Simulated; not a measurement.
Consider Be3N2 (space group R3m, No. 160; a = 2.8351 Å, c = 14.5572 Å (hexagonal axes); a cell from a computed database, its experimental status unchecked).

Levels (PAW): PBEsol (420 eV, spin-orbit coupling left out); HSE06 (420 eV, no spin-orbit coupling).

The geometry is relaxed with PBEsol.

* **PBEsol band gap**: 2.66 eV

Q: Predict the band gap from HSE06.

A: The band gap goes up by 1.37 eV, from 2.66 eV to 4.03 eV.

Single points use the geometry relaxed with PBEsol. HSE06 gaps are upper bounds (no full band path). Whether these cells are dynamically stable was not tested.
